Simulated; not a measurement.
```
CELL_PARAMETERS angstrom
     23.00000     0.00000     0.00000
      0.00000    24.00000     0.00000
      0.00000     0.00000     3.82228
ATOMIC_POSITIONS crystal
  Na 0.24776 0.23043 0.00000
  Na 0.23465 0.36468 0.50000
  Na 0.23688 0.50000 0.00000
  Na 0.23465 0.63532 0.50000
  Na 0.24776 0.76957 0.00000
  Na 0.36823 0.11920 0.00000
  Na 0.37582 0.25076 0.50000
  Na 0.36632 0.37735 0.00000
  Na 0.36834 0.50000 0.50000
  Na 0.36632 0.62265 0.00000
  Na 0.37582 0.74924 0.50000
  Na 0.36823 0.88080 0.00000
  Na 0.50000 0.07518 0.50000
  Na 0.50000 0.21119 0.00000
  Na 0.50000 0.35707 0.50000
  Na 0.50000 0.50000 0.00000
  Na 0.50000 0.64293 0.50000
  Na 0.50000 0.78881 0.00000
  Na 0.50000 0.92482 0.50000
  Na 0.63177 0.11920 0.00000
  Na 0.62418 0.25076 0.50000
  Na 0.63368 0.37735 0.00000
  Na 0.63166 0.50000 0.50000
  Na 0.63368 0.62265 0.00000
  Na 0.62418 0.74924 0.50000
  Na 0.63177 0.88080 0.00000
  Na 0.75224 0.23043 0.00000
  Na 0.76535 0.36468 0.50000
  Na 0.76312 0.50000 0.00000
  Na 0.76535 0.63532 0.50000
  Na 0.75224 0.76957 0.00000
```

The numbers are results of PBE (plane waves to 420 eV, PAW), not measurements. Mesh 1×1×12. No spin polarisation. One-dimensional cell, images about 11 Å apart. A model structure. Symmetry and one short period hold its shape; lower forms weren't sought. Buckling under compression is shut out by symmetry and the short period.

Problem. Say what this body is, and give its properties.

Solution. Bare Na wire along [110], 31 atoms a period. An idealised model, cut from the bulk lattice.
```
Property                                                        Value
-----------------------------------------------  --------------------
largest distance between nuclei across the axis               20.39 Å
energy over the bulk Na                                 +102 meV/atom
PBE gap                                          none (under 0.01 eV)
axial stiffness dF/dε                                           41 nN
```
